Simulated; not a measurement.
The starting structures come from a database of crystals and need not be the phases stable at ambient conditions.

Here is the system:

```
VI2
1.0
    4.04534     0.00000     0.00000
   -2.02267     3.50337     0.00000
    0.00000     0.00000     6.50020
V I
1 2
Cartesian
  0.00000   0.00000   0.00000
  2.02267   1.16779   4.93296
  0.00000   2.33558   1.56724
```

The cell was relaxed by PBE-D3(BJ); by PBEsol it stands under a pressure of -0.7 GPa.

Signs of the converged moments (0: under 0.4 μB), in the order of the atoms: + 0 0.

The collinear ferromagnetic order is imposed and was not compared with others. The moments are laid along axes of the conventional cell, in Cartesian components: c = (0.00, 0.00, 1.00); a = (1.00, 0.00, 0.00); a+2b = (0.00, 1.00, 0.00). Mesh 12×12×6, Fermi-Dirac width 0.05 eV; energies are free energies at that width, and shape anisotropy is left out.

Q: How large is the magnetocrystalline anisotropy by PBEsol with self-consistent spin-orbit coupling?

A: Small: the directions lie within 0.05 meV a cell, under 0.1 meV a magnetic atom, and the convergence of so small a difference was not tested.
